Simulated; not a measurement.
The parent structure is Ge in the diamond structure (space group Fd-3m, No. 227; a = 5.762 Å). Axes: x, y, z lie along the cube axes.

All numbers come from plane-wave PAW DFT at the PBE level (unnamed code 420 eV), scalar-relativistic without spin-orbit coupling.

Strains are applied to the cell and any free atomic positions relax; under biaxial strain the out-of-plane vector relaxes too.

One change was made to it. Results:

The energy increases by 14 meV/atom; the pressure (mean of the normal stresses, compression positive) goes from zero to -2.0 GPa; the band gap is still zero; the volume per atom grows by 0.91 Å³, from 23.91 Å³ to 24.82 Å³.

**Question.** What was done to the base?
A) biaxial strain +1.50 %, plane normal [001], relaxed out of plane
B) biaxial strain +3.00 %, plane normal [001], relaxed out of plane
C) biaxial strain +0.50 %, plane normal [001], relaxed out of plane

**Answer.** B, biaxial strain +3.00 %, plane normal [001], relaxed out of plane. For comparison, the energy relative to the base in the other runs: biaxial strain +1.50 %, plane normal [001], relaxed out of plane gives +3.7 meV/atom; biaxial strain +0.50 %, plane normal [001], relaxed out of plane gives +0.4 meV/atom.

No phonon test of stability was made. Gaps under 0.05 eV, about the width of the smearing, are given as zero. The zero or small gap of Ge can change with the level of theory.
